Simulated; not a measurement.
Start of a relaxation of (Ti,Al)(N,C) alloy cell Al9Ti7C5N11 (rock salt start), prepared with a machine-learned potential:

```yaml
crystal:
  lattice:
    - [4.23296, -4.21750, -4.21821]
    - [4.22961, 4.21853, 4.21384]
    - [4.22858, -4.22391, 4.22025]
  atoms:
    - { symbol: Al, position: [0.75274, 0.99680, 0.75193] }
    - { symbol: Ti, position: [0.74555, 0.24524, 0.00761] }
    - { symbol: Ti, position: [0.50100, 0.99253, 0.50379] }
    - { symbol: Ti, position: [0.74326, 0.49334, 0.25518] }
    - { symbol: Ti, position: [0.50064, 0.24907, 0.75194] }
    - { symbol: Al, position: [0.75464, 0.75097, 0.50022] }
    - { symbol: Ti, position: [0.25307, 0.00155, 0.25237] }
    - { symbol: Al, position: [0.50733, 0.51194, 0.99319] }
    - { symbol: Al, position: [0.24176, 0.24578, 0.50663] }
    - { symbol: Ti, position: [0.49112, 0.74453, 0.25607] }
    - { symbol: Al, position: [0.24931, 0.49754, 0.75411] }
    - { symbol: Al, position: [0.99883, 0.99789, 0.99615] }
    - { symbol: Ti, position: [0.00467, 0.25495, 0.24618] }
    - { symbol: Al, position: [0.24752, 0.75057, 0.99811] }
    - { symbol: Al, position: [0.99511, 0.49544, 0.50543] }
    - { symbol: Al, position: [0.00048, 0.75141, 0.74987] }
    - { symbol: N, position: [0.75655, 0.50884, 0.73985] }
    - { symbol: N, position: [0.76585, 0.75786, 0.98575] }
    - { symbol: N, position: [0.49758, 0.49460, 0.50589] }
    - { symbol: C, position: [0.75455, 0.99952, 0.24684] }
    - { symbol: C, position: [0.50329, 0.75055, 0.75153] }
    - { symbol: N, position: [0.75666, 0.25542, 0.50572] }
    - { symbol: C, position: [0.24667, 0.49990, 0.25170] }
    - { symbol: N, position: [0.50362, 0.00062, 0.99019] }
    - { symbol: C, position: [0.24397, 0.74723, 0.50457] }
    - { symbol: C, position: [0.49810, 0.25446, 0.24817] }
    - { symbol: N, position: [0.23932, 0.99916, 0.75881] }
    - { symbol: N, position: [0.00475, 0.50937, 0.99068] }
    - { symbol: N, position: [0.99845, 0.75261, 0.24603] }
    - { symbol: N, position: [0.24647, 0.25083, 0.98901] }
    - { symbol: N, position: [0.99713, 0.99601, 0.50867] }
    - { symbol: N, position: [0.00000, 0.24345, 0.74780] }
```

Computed with PBE (plane waves to 420 eV, PAW). Scalar-relativistic, without spin–orbit coupling; the runs are not spin-polarised. Its k-point mesh 5×5×5, Fermi–Dirac width 0.05 eV.

Held fixed: nothing of the cell; free forces relaxed under 0.03 eV/Å.

What does it relax into, and how much energy is released?

The energy falls by 0.163 eV, and the end has space group P1.

```yaml
crystal:
  lattice:
    - [4.22157, -4.19947, -4.20456]
    - [4.22151, 4.19793, 4.20604]
    - [4.22304, -4.20087, 4.20746]
  atoms:
    - { symbol: Al, position: [0.75261, 0.99697, 0.75021] }
    - { symbol: Ti, position: [0.74891, 0.24589, 0.00870] }
    - { symbol: Ti, position: [0.50024, 0.98525, 0.50914] }
    - { symbol: Ti, position: [0.74328, 0.49506, 0.25177] }
    - { symbol: Ti, position: [0.50048, 0.25113, 0.75071] }
    - { symbol: Al, position: [0.75133, 0.75187, 0.50164] }
    - { symbol: Ti, position: [0.25274, 0.99932, 0.25469] }
    - { symbol: Al, position: [0.50310, 0.50770, 0.99489] }
    - { symbol: Al, position: [0.24380, 0.24691, 0.50436] }
    - { symbol: Ti, position: [0.49255, 0.74506, 0.25256] }
    - { symbol: Al, position: [0.25257, 0.50214, 0.74789] }
    - { symbol: Al, position: [0.99925, 0.99888, 0.99738] }
    - { symbol: Ti, position: [0.00677, 0.25432, 0.24844] }
    - { symbol: Al, position: [0.24748, 0.74789, 0.99914] }
    - { symbol: Al, position: [0.00216, 0.50172, 0.49907] }
    - { symbol: Al, position: [0.99925, 0.75256, 0.74888] }
    - { symbol: N, position: [0.75592, 0.50902, 0.73901] }
    - { symbol: N, position: [0.76104, 0.75702, 0.98950] }
    - { symbol: N, position: [0.49614, 0.49462, 0.50441] }
    - { symbol: C, position: [0.75384, 0.00070, 0.24637] }
    - { symbol: C, position: [0.50225, 0.74818, 0.75374] }
    - { symbol: N, position: [0.75443, 0.25459, 0.50486] }
    - { symbol: C, position: [0.24772, 0.49979, 0.24952] }
    - { symbol: N, position: [0.50085, 0.00093, 0.99521] }
    - { symbol: C, position: [0.24461, 0.74760, 0.50327] }
    - { symbol: C, position: [0.50086, 0.25279, 0.24776] }
    - { symbol: N, position: [0.23837, 0.99804, 0.75973] }
    - { symbol: N, position: [0.00040, 0.50544, 0.99412] }
    - { symbol: N, position: [0.99808, 0.75211, 0.24702] }
    - { symbol: N, position: [0.24908, 0.25309, 0.99214] }
    - { symbol: N, position: [0.99695, 0.99701, 0.50813] }
    - { symbol: N, position: [0.00293, 0.24641, 0.74573] }
```
